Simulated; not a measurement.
GdPd (Cmcm, No. 63) was calculated with LDA (PAW).

Numerical settings: plane-wave cutoff 500 eV, 16×16×12 k mesh (along the axes of the cell as run), Fermi–Dirac smearing 0.1 eV, spin-polarised start, scalar-relativistic PAW data made under PBE.

Cell (relaxed at this level):

Space group Cmcm (No. 63); a = 3.684 Å, b = 10.407 Å, c = 4.444 Å, α = β = γ = 90.00°

| atom | site | symmetry | x | y | z |
|---|---|---|---|---|---|
| Gd | 4c | m2m | 0.0000 | 0.1377 | 0.2500 |
| Pd | 4c | m2m | 0.0000 | 0.4139 | 0.2500 |
(The calculation used a cell of 4 atoms; values per cell refer to that cell.)

**Question.** Estimate the magnetic moment (largest site, within a sphere) that the calculation returns.

**Answer.** 
magnetic moment (largest site, within a sphere): 6.93 μB

The run finds no gap.

Note: the magnetic order was assumed, not searched for or taken from measurement; the 4f shell is treated without U or exact exchange, so its levels and filling can be wrong.

Moments are spin moments.

Spin–orbit coupling is not included.

Computed values are for the static lattice.

Cost on a shared machine: roughly 40 core-minutes.
